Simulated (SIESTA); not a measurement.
Several settings converged on TlPdF₃ (P1, 5 atoms in the cell)

```yaml
crystal:
  lattice:
    - [4.29269, 0.00000, 0.00000]
    - [0.01633, 4.29273, 0.00000]
    - [0.00345, 0.03399, 4.29343]
  atoms:
    - { symbol: Tl, position: [0.99900, 0.99800, 0.00504] }
    - { symbol: Pd, position: [0.50009, 0.49781, 0.48724] }
    - { symbol: F, position: [0.00007, 0.49642, 0.48572] }
    - { symbol: F, position: [0.50151, 0.49987, 0.98714] }
    - { symbol: F, position: [0.49931, 0.99780, 0.48651] }
```

Base method: GGA PBEsol, numerical atomic orbitals DZP, PseudoDojo PBEsol standard norm-conserving potentials (rewritten from UPF to PSML) in SIESTA.

Base settings: XC.functional = GGA; XC.authors = PBEsol; potentials = PseudoDojo PBEsol standard; PAO.BasisSize = DZP; PAO.EnergyShift = 0.01 Ry; MeshCutoff = 300 Ry; kgrid.MonkhorstPack = 4 4 4; OccupationFunction = MP; OccupationMPOrder = 0; ElectronicTemperature = 1160.45 K.

**Shifted k-point meshes**

Only quantities that move along the ladder and can be compared are tabulated.

```csv
kgrid.MonkhorstPack,free energy less the last step's (meV/atom),pressure (GPa),largest difference of a force vector from the last step's (eV/Å)
2 2 2 shifted by 0.5 0.5 0.5,229.63,-0.20,0.048
4 4 4 shifted by 0.5 0.5 0.5,-8.31,-3.70,0.003
6 6 6 shifted by 0.5 0.5 0.5,3.14,-3.48,0.003
8 8 8 shifted by 0.5 0.5 0.5,1.79,-3.50,0.000
10 10 10 shifted by 0.5 0.5 0.5,-1.07,-3.55,0.000
12 12 12 shifted by 0.5 0.5 0.5,0.22,-3.53,0.000
17 17 17 shifted by 0.5 0.5 0.5,0.00,-3.53,0.000
```

Coarsest kgrid.MonkhorstPack that holds the pressure within 0.05 GPa of the last step, with all finer ones: 8 8 8 shifted by 0.5 0.5 0.5; the step before is off by 0.06 GPa.

Coarsest kgrid.MonkhorstPack that holds the free energy within 5 meV/atom of the last step, with all finer ones: 6 6 6 shifted by 0.5 0.5 0.5; the step before is off by 8.3 meV/atom.

Coarsest kgrid.MonkhorstPack that holds the forces within 0.01 eV/Å of the last step, with all finer ones: 4 4 4 shifted by 0.5 0.5 0.5; the step before is off by 0.048 eV/Å.

**The k-point mesh at a smearing width of 0.3 eV**

In this ladder: ElectronicTemperature = 3481.36 K.

Only quantities that move along the ladder and can be compared are tabulated.

```csv
kgrid.MonkhorstPack,free energy less the last step's (meV/atom),pressure (GPa)
3 3 3,-30.96,-4.04
5 5 5,5.79,-3.39
10 10 10,0.23,-3.46
15 15 15,0.01,-3.47
18 18 18,0.00,-3.48
```

Coarsest kgrid.MonkhorstPack that holds the free energy within 0.5 meV/atom of the last step, with all finer ones: 10 10 10; the step before is off by 5.8 meV/atom.

Coarsest kgrid.MonkhorstPack that holds the pressure within 0.5 GPa of the last step, with all finer ones: 5 5 5; the step before is off by 0.57 GPa.

**The SCF threshold**

In this ladder: SCF.DM.Tolerance = default; SCF.DM.Converge = false; SCF.H.Converge = false; SCF.FreeE.Converge = true.

The mesh stays at the base's, so the ladder's end is converged at best in this setting alone.

Only quantities that move along the ladder and can be compared are tabulated.

| SCF.FreeE.Tolerance | free energy less the last step's (meV/atom) | pressure (GPa) |
|---|---|---|
| 1.0E-01 eV | 11.50 | -3.76 |
| 1.0E-03 eV | 0.00 | -3.14 |
| 1.0E-05 eV | 0.00 | -3.13 |
| 1.0E-07 eV | 0.00 | -3.13 |
| 1.0E-10 eV | 0.00 | -3.13 |

Coarsest SCF.FreeE.Tolerance that holds the pressure within 0.2 GPa of the last step, with all finer ones: 1.0E-03 eV; the step before is off by 0.63 GPa.

Coarsest SCF.FreeE.Tolerance that holds the free energy within 0.5 meV/atom of the last step, with all finer ones: 1.0E-03 eV; the step before is off by 12 meV/atom.

On the base run: the starting cell comes from a database of computed structures (which also holds hypothetical and non-ambient phases and stackings), without a prior relaxation at this level. Its lattice was rescaled by up to half a per cent. One atom was moved a little off its site on purpose. Spin polarisation is off. Values carry the incompleteness of an atom-centred basis. In the base run, with a pressure of about -3 GPa the cell is away from its equilibrium volume at this level. Without a gap this mesh is coarse (it stands for a supercell whose shortest vector is 17 Å).

Left out of this page: 1 run of the series failed or unconverged.
